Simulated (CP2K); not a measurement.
# Converging shifted k-point meshes: BaTiO₃ (P4mm, 5 atoms in the cell)

```
CELL_PARAMETERS angstrom
      4.01200     0.00000     0.00000
      0.00000     4.01200     0.00000
      0.00000     0.00000     4.01200
ATOMIC_POSITIONS crystal
  Ba 0.00000 0.00000 0.01246
  Ti 0.50000 0.50000 0.50000
  O  0.50000 0.00000 0.50000
  O  0.00000 0.50000 0.50000
  O  0.50000 0.50000 0.00000
```

Level of theory: CP2K with PBE, GPW, DZVP-MOLOPT-SR-GTH basis, GTH-PBE potentials (GTH_POTENTIALS).

Base settings: CUTOFF = 600 Ry; REL_CUTOFF = 50 Ry; SMEAR/METHOD = FERMI_DIRAC; ELECTRONIC_TEMPERATURE = 116.05 K; KPOINTS/SCHEME = MONKHORST-PACK 3 3 3; XC_FUNCTIONAL = PBE; Ba/BASIS_SET = DZVP-MOLOPT-SR-GTH-q10; Ba/POTENTIAL = GTH-PBE-q10; Ti/BASIS_SET = DZVP-MOLOPT-SR-GTH-q12; Ti/POTENTIAL = GTH-PBE-q12.

Shifted meshes do not hold Γ, so a gap read on them misses any band edge there.

Only quantities that move along the ladder and can be compared are tabulated.

The starting cell has typed, rounded lattice constants, without a prior relaxation at this level. Its lattice was rescaled by up to half a per cent. This is the cubic perovskite with Ba moved a little off its site on purpose, which lowers the symmetry to P4mm; it is not the relaxed ferroelectric tetragonal phase. Values carry the incompleteness of an atom-centred basis. In the base run, with a pressure of about 3 GPa the cell is away from its equilibrium volume at this level.

Steps (KPOINTS/SCHEME): MONKHORST-PACK 2 2 2; MACDONALD 3 3 3 0.1666666667 0.1666666667 0.1666666667; MONKHORST-PACK 4 4 4; MACDONALD 5 5 5 0.1 0.1 0.1; MONKHORST-PACK 6 6 6; MACDONALD 7 7 7 0.07142857143 0.07142857143 0.07142857143; MONKHORST-PACK 8 8 8; MACDONALD 9 9 9 0.05555555556 0.05555555556 0.05555555556; MONKHORST-PACK 10 10 10; MACDONALD 11 11 11 0.04545454545 0.04545454545 0.04545454545.

### Question
What is the coarsest KPOINTS/SCHEME that holds the forces within 0.02 eV/Å of the last step, with all finer ones?

### Answer
MACDONALD 3 3 3 0.1666666667 0.1666666667 0.1666666667; the step before is off by 0.039 eV/Å.

### Question
What is the coarsest KPOINTS/SCHEME that holds the free energy within 1 meV/atom of the last step, with all finer ones?

### Answer
MACDONALD 5 5 5 0.1 0.1 0.1; the step before is off by 3.0 meV/atom.

```csv
KPOINTS/SCHEME,free energy less the last step's (meV/atom),pressure (GPa),largest difference of a force vector from the last step's (eV/Å),gap on the mesh (eV)
MONKHORST-PACK 2 2 2,-70.98,2.71,0.039,3.811
MACDONALD 3 3 3 0.1666666667 0.1666666667 0.1666666667,-14.44,2.92,0.005,2.521
MONKHORST-PACK 4 4 4,-2.97,3.01,0.002,2.354
MACDONALD 5 5 5 0.1 0.1 0.1,-0.60,3.03,0.001,2.013
MONKHORST-PACK 6 6 6,-0.13,3.03,0.000,1.993
MACDONALD 7 7 7 0.07142857143 0.07142857143 0.07142857143,-0.03,3.03,0.000,1.852
MONKHORST-PACK 8 8 8,-0.01,3.03,0.000,1.855
MACDONALD 9 9 9 0.05555555556 0.05555555556 0.05555555556,0.00,3.03,0.000,1.780
MONKHORST-PACK 10 10 10,0.00,3.03,0.000,1.788
MACDONALD 11 11 11 0.04545454545 0.04545454545 0.04545454545,0.00,3.03,0.000,1.742
```

The gap on the mesh falls almost steadily, with tiny rises at two steps, and is still falling at the last step, long after the free energy has settled: these meshes only draw nearer to Γ and never hold it.
